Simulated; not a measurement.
The parent structure is BN in the zinc blende structure (space group F-43m, No. 216; a = 3.6057 Å). Axes: x, y, z lie along the cube axes.

Now apply this change: biaxial strain −0.23 %, plane normal [001], relaxed out of plane (Cartesian); in-plane vectors clamped, the third vector and the atoms free.

Levels (PAW): PBEsol (420 eV, without spin-orbit coupling); r2SCAN (500 eV, without spin-orbit coupling).

The geometry is relaxed with PBEsol.

- PBEsol pressure = 1.37 GPa
- PBEsol electron mass = 0.88 mₑ along k, 0.29 mₑ across (at X)
- PBEsol band gap = 4.27 eV

With r2SCAN at the same geometry, the pressure goes up by 1.373 GPa, from 1.37 GPa to 2.75 GPa; the electron mass becomes 0.87 mₑ along k, 0.29 mₑ across (at X) (PBEsol: 0.88 mₑ along k, 0.29 mₑ across (at X)); the band gap grows by 0.71 eV to 4.98 eV.

Single points use the geometry relaxed with PBEsol. Their cutoffs differ, which in so stiff a crystal can shift the pressure by an amount comparable to the change shown, so that change can't be put down to the functional alone. Effective masses come from finite differences of ±0.01 Å⁻¹. Along k means along the line from Γ to the band edge. No phonon test of stability was made.
